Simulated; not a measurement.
# How the cohesive energy of AlB2-type AlB₂ moves with the method

No measured value is used here.

```tsv
level (code)	value (eV/atom)	cell (Å³/atom)
LDA	6.18	8.25
PBE	5.35	8.59
r²SCAN	5.37	8.45
r²SCANh	5.34	8.43
Hartree–Fock	…	8.71
```

Q: Complete the blanks.

A: 
- Hartree–Fock, value (eV/atom): 3.32

Free atoms are spin-polarised, in the lowest state found; at levels without +SOC their spin–orbit coupling is left out.  Each level is taken at its own relaxed cell. Cutoffs and k meshes differ between the levels. The program's density-functional and Hartree–Fock values are scalar-relativistic unless marked +SOC, with PAW data made under PBE.
